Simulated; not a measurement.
Consider CdTe in the rock salt structure (space group Fm-3m, No. 225; a = 6.127 Å; relaxed with 0.1 eV smearing). Axes: x, y, z lie along the cube axes.

All numbers come from PBE, PAW, 420 eV (spin-orbit coupling left out).

Base values:

- Shortest interatomic distance: 306.3 pm
- Pressure: 0.0 GPa

Perturbation: strain tensor (xx, yy, zz, yz, xz, xy) = (−0.36, +0.89, −3.59, +0.84, +0.96, +0.73) %; the atoms relax in the strained cell.

**Question.** Estimate the effect on the shortest interatomic distance.

**Answer.** The shortest interatomic distance decreases by 10.97 pm to 295.4 pm.

**Question.** What happens to the pressure?

**Answer.** The pressure (mean of the normal stresses, compression positive) goes from zero to 1.7 GPa.

**Question.** Estimate the effect on the energy relative to the base.

**Answer.** The energy increases by 12 meV/atom.

Whether these cells are dynamically stable was not tested. All final runs are without spin polarisation. This is not the structure that CdTe has at room temperature and ambient pressure.
